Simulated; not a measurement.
# CuI under load (space group P4/nmm): band-edge transport data

Here is the system:

```
CELL_PARAMETERS angstrom
      3.86953     0.00000     0.00000
      0.00000     3.86953     0.00000
      0.00000     0.00000     6.09846
ATOMIC_POSITIONS crystal
  Cu 0.50000 0.50000 0.00000
  Cu 0.00000 0.00000 0.00000
  I  0.50000 0.00000 0.28497
  I  0.00000 0.50000 0.71503
```

Calculation: PBEsol+D3BJ with spin-orbit coupling, rigid bands (plane waves, PAW). Condition of this run: biaxial stress xx = yy = 1 GPa (compression positive) (the target of the relaxation). How the cell was made: cell and atoms relaxed with PBEsol+d3bj, then loaded as said.

| Property | Value |
|---|---|
| band gap | 1.21 eV |
| electron conductivity mass (300 K, dilute) | 0.174 (x), 0.174 (y), 0.23 (z) mₑ |
| hole conductivity mass (300 K, dilute) | 0.31 (x), 0.31 (y), 0.59 (z) mₑ |
| effective density of states N_c (300 K) | 2.0e18 cm⁻³ |
| effective density of states N_v (300 K) | 5.3e18 cm⁻³ |
| density-of-states mass, electrons | 0.186 mₑ |
| density-of-states mass, holes | 0.36 mₑ |
| Seebeck coefficient, n-type 1e19 cm⁻³, 300 K | -110 μV/K |
| Seebeck coefficient, p-type 1e19 cm⁻³, 300 K | 174 μV/K |

Rigid bands; masses and Seebeck coefficients take one relaxation time τ for all states and one kind of carrier; polarons and phonon drag are left out. Geometry: cell and atoms relaxed with PBEsol+D3(BJ).

PBEsol with a dispersion correction tends to overbind, so the cell can be several per cent short, in bad cases over ten, which can shift the gap either way. Apart from that, semilocal functionals such as PBEsol usually give gaps that are too small.
